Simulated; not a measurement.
We consider TeO2 (Pbca, No. 61), described by PBE (PAW).

Run with plane-wave cutoff 520 eV, 6×6×4 k mesh (along the axes of the cell as run), Fermi–Dirac smearing 0.01 eV, scalar-relativistic PAW data made under PBE.

The cell is scaled about its equilibrium volume:

Shape and atoms are relaxed at each volume.

```csv
V (Å³/atom),P (GPa),direct gap at Γ (eV)
16.084,0.85,2.217
16.419,0.38,2.263
16.754,-0.01,2.309
17.090,-0.27,2.358
17.425,-0.48,2.404
```

A straight line through the gaps at Γ against ln V gives a volume deformation potential dE_g(Γ)/d ln V of 2.3 eV: the gap at Γ narrows under compression.

Note: the volume lies 9 % above that of the published cell; the bulk modulus comes from volumes at which shape and atoms were relaxed.

Spin–orbit coupling is not included.
